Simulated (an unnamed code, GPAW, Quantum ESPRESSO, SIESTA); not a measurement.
**Code comparison for Mg2Sn (Fm-3m, 3 atoms in the cell)**

Self-consistent single point.

```xyz
3
Lattice="0.0000 3.3288 3.3288 3.3288 0.0000 3.3288 3.3288 3.3288 0.0000" Properties=species:S:1:pos:R:3 pbc="T T T"
Mg     1.6644     1.6644     1.6644
Mg     4.9932     4.9932     4.9932
Sn     0.0000     0.0000     0.0000
```

Shared settings, as the unnamed code writes them: kpoints.mp_grid.grid = 3 3 3; scf.occupations.method = gaussian; scf.occupations.width = 0.272 eV. Potentials and cutoffs stand in the table.

```
code                                                                                                                                model  pressure (GPa)       cutoff
----------------  -----------------------------------------------------------------------------------------------------------------------  --------------  -----------
unnamed                                                                                                                    PBE, PAW files            3.56      default
GPAW                                                                                         PBE, GPAW PAW datasets PBE (gpaw-data 1.0.1)            3.43       800 eV
SIESTA            GGA PBE, numerical atomic orbitals DZP, PseudoDojo PBE standard norm-conserving potentials (rewritten from UPF to PSML)            5.45  grid 400 Ry
Quantum ESPRESSO                                                                           PBE, GBRV 1.5 ultrasoft (PBE) pseudopotentials            3.50        40 Ry
```

The spread over the programs that give each value: pressure within 2.02 GPa.

SIESTA uses small atom-centred bases, whose incompleteness enters pressures, forces and empty levels differently from a plane-wave cutoff. The unnamed code's pressure is given at a fixed set of plane waves, as the other plane-wave codes print theirs. In the pressure, SIESTA (by 1.96) lies more than 1 GPa from the median of the plane-wave programs.

On the base mesh (6 6 6) the same programs gave: the unnamed code pressure 3.31 GPa; Quantum ESPRESSO pressure 3.24 GPa; GPAW pressure 3.18 GPa; SIESTA pressure 5.35 GPa.

The starting cell comes from a database of computed structures (which also holds hypothetical and non-ambient phases and stackings), without a prior relaxation at this level. Its lattice was rescaled by a random factor within 2.5 % of one.

Left out of this page: ABINIT (with a known weakness of the program); CP2K (unsound by tests on forces, stress, charge or solver warnings); Elk and FLEUR (not drawn, or without a comparable value).

Keys are those of the unnamed code.
